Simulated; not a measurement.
Start of a relaxation of epsilon TaN (1 0 0) on wurtzite ZnO (1 1 0) (film strained to the substrate, started from cuts of the bulks and a machine-learned relaxation; slabs Zn16O16 and Ta12N12, both stoichiometric), prepared with a machine-learned potential:

```
CELL_PARAMETERS angstrom
      5.68024     0.00000    -0.00978
      0.00000     5.29379     0.00765
      0.90393     0.91824    24.56606
ATOMIC_POSITIONS crystal
  Zn 0.87286 0.49799 0.06168
  Zn 0.60774 0.00022 0.06241
  O  0.91526 0.85571 0.05219
  O  0.56785 0.35590 0.05687
  Zn 0.39198 0.46957 0.12042
  Zn 0.06707 0.96907 0.11865
  O  0.40014 0.84925 0.12163
  O  0.05803 0.34760 0.12187
  Zn 0.88525 0.45826 0.18962
  Zn 0.55448 0.95912 0.18911
  O  0.89016 0.83900 0.18803
  O  0.55105 0.33836 0.18882
  Zn 0.37691 0.44719 0.25539
  Zn 0.04146 0.94646 0.25597
  O  0.37604 0.82655 0.25585
  O  0.04189 0.32643 0.25704
  Zn 0.86900 0.43626 0.32423
  Zn 0.53341 0.93627 0.32219
  O  0.86802 0.81619 0.32463
  O  0.53508 0.31560 0.32281
  Zn 0.35538 0.42744 0.38802
  Zn 0.01862 0.92446 0.39279
  O  0.35322 0.80509 0.38876
  O  0.02019 0.30587 0.39359
  Zn 0.84128 0.42148 0.45990
  Zn 0.50072 0.91123 0.45791
  O  0.83755 0.79746 0.46058
  O  0.51404 0.29094 0.45577
  Zn 0.31070 0.42690 0.51300
  Zn 0.98134 0.89186 0.53203
  O  0.30198 0.78123 0.51743
  O  0.99107 0.29322 0.53173
  Ta 0.73783 0.74741 0.67051
  Ta 0.23405 0.71939 0.68434
  Ta 0.97468 0.25578 0.61794
  Ta 0.47919 0.19235 0.62757
  Ta 0.95753 0.21179 0.74490
  Ta 0.45998 0.20979 0.74527
  N  0.71031 0.89532 0.75176
  N  0.20647 0.90838 0.75656
  N  0.74351 0.95274 0.59882
  N  0.19895 0.95268 0.61958
  N  0.71973 0.33838 0.68158
  N  0.21228 0.33288 0.68399
  Ta 0.68894 0.20197 0.87120
  Ta 0.18649 0.21629 0.87925
  Ta 0.95063 0.70042 0.80598
  Ta 0.45020 0.69944 0.80476
  Ta 0.93541 0.68917 0.92469
  Ta 0.43104 0.66380 0.92791
  N  0.68795 0.40175 0.93819
  N  0.17086 0.41595 0.94849
  N  0.70187 0.39651 0.79481
  N  0.19949 0.38648 0.79855
  N  0.68648 0.79924 0.86645
  N  0.19775 0.81131 0.86763
```

Calculation: PBE (plane waves to 420 eV, PAW). Scalar-relativistic, without spin–orbit coupling; the runs are not spin-polarised. Its k-point mesh 5×5×1, Fermi–Dirac width 0.05 eV.

Held fixed: cell quantities a, b, gamma; free forces relaxed under 0.04 eV/Å.

What does it relax into, and how much energy is released?

The energy falls by 6.584 eV, and the end has space group P1.

```
CELL_PARAMETERS angstrom
      5.67646     0.00183     0.20745
      0.00182     5.29291    -0.09681
      1.84121     0.43523    23.46852
ATOMIC_POSITIONS crystal
  Zn 0.03236 0.27615 0.02814
  Zn 0.58916 0.95006 0.03191
  O  0.10063 0.88599 0.00107
  O  0.71794 0.23461 0.06359
  Zn 0.48440 0.42137 0.11000
  Zn 0.14006 0.92851 0.11820
  O  0.45517 0.78947 0.10787
  O  0.15474 0.29261 0.10610
  Zn 0.93106 0.40846 0.17482
  Zn 0.59263 0.92498 0.17695
  O  0.92145 0.78919 0.17805
  O  0.59622 0.29766 0.18415
  Zn 0.38787 0.42122 0.25069
  Zn 0.05298 0.91499 0.25070
  O  0.38714 0.79883 0.24642
  O  0.05652 0.29428 0.24789
  Zn 0.85242 0.41504 0.31678
  Zn 0.51753 0.92123 0.31682
  O  0.84894 0.79435 0.31963
  O  0.51825 0.29886 0.32112
  Zn 0.31273 0.42514 0.39055
  Zn 0.97442 0.90876 0.39267
  O  0.30920 0.79786 0.38341
  O  0.98391 0.28943 0.38945
  Zn 0.76524 0.42906 0.44922
  Zn 0.42104 0.92174 0.45753
  O  0.75078 0.79302 0.46144
  O  0.45018 0.28988 0.45965
  Zn 0.31626 0.45036 0.53563
  Zn 0.87309 0.77653 0.53942
  O  0.18768 0.73544 0.50408
  O  0.80473 0.38644 0.56654
  Ta 0.74821 0.75573 0.68776
  Ta 0.24891 0.75954 0.68649
  Ta 0.02830 0.22970 0.62306
  Ta 0.52939 0.23008 0.62240
  Ta 0.96799 0.26292 0.75146
  Ta 0.46802 0.26288 0.75143
  N  0.71262 0.95812 0.76293
  N  0.21277 0.95817 0.76254
  N  0.78215 0.93922 0.61378
  N  0.28269 0.95919 0.61566
  N  0.74864 0.36776 0.68607
  N  0.24974 0.37109 0.68504
  Ta 0.65647 0.25924 0.88112
  Ta 0.15718 0.25542 0.87984
  Ta 0.93740 0.76281 0.81614
  Ta 0.43737 0.76277 0.81617
  Ta 0.87708 0.72936 0.94454
  Ta 0.37601 0.72976 0.94520
  N  0.62269 0.45884 0.95195
  N  0.12327 0.43893 0.95379
  N  0.69261 0.45810 0.80508
  N  0.19276 0.45804 0.80467
  N  0.65566 0.87076 0.88253
  N  0.15675 0.86746 0.88153
```
